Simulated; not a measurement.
## Si, response to strain

Start from Si in the diamond structure (space group Fd-3m, No. 227; a = 5.444 Å). Axes: x, y, z lie along the cube axes.

Strains are applied to the cell and any free atomic positions relax; under biaxial strain the out-of-plane vector relaxes too.

Calculations: unnamed code, r2SCAN, PAW, cutoff 500 eV, no spin-orbit coupling.

| case | band gap | gap character | volume per atom |
|---|---|---|---|
| base | 0.78 eV | indirect, Γ → Γ–X (87 % along) | 20.17 Å³ |
| biaxial strain −1.74 %, plane normal [001], relaxed out of plane | 0.56 eV | indirect, Γ → Γ–X (87 % along) | 19.72 Å³ |
| biaxial strain −1.51 %, plane normal [001], relaxed out of plane | 0.59 eV | indirect, Γ → Γ–X (87 % along) | 19.78 Å³ |
| biaxial strain −1.04 %, plane normal [001], relaxed out of plane | 0.65 eV | indirect, Γ → Γ–X (87 % along) | 19.90 Å³ |
| biaxial strain +3.26 %, plane normal [110], relaxed out of plane | 0.54 eV | indirect, Γ → k = (0.400, 0, 0.400) in the run's primitive reciprocal basis | 21.23 Å³ |
| biaxial strain +2.84 %, plane normal [111], relaxed out of plane | 0.59 eV | indirect, Γ → F–Γ (13 % along) | 21.10 Å³ |
| isotropic strain +0.79 % | 0.82 eV | indirect, Γ → Γ–X (87 % along) | 20.65 Å³ |
| uniaxial strain ε_zz = +3.83 % | 0.63 eV | indirect, Γ → Γ–X (80 % along) | 20.94 Å³ |
| tensor shear ε_xz = −0.50 % | 0.72 eV | indirect, Γ → Γ–X (80 % along) | 20.17 Å³ |

A biaxial case was relaxed in a doubled cell and then solved in the primitive one. No phonon test of stability was made. k-point labels follow each cell's own Brillouin zone. Band edges are placed only to the nearest sampled k-point: 80 % and 87 % along Γ–X are neighbouring points, so the difference between them doesn't show that the valley moves.
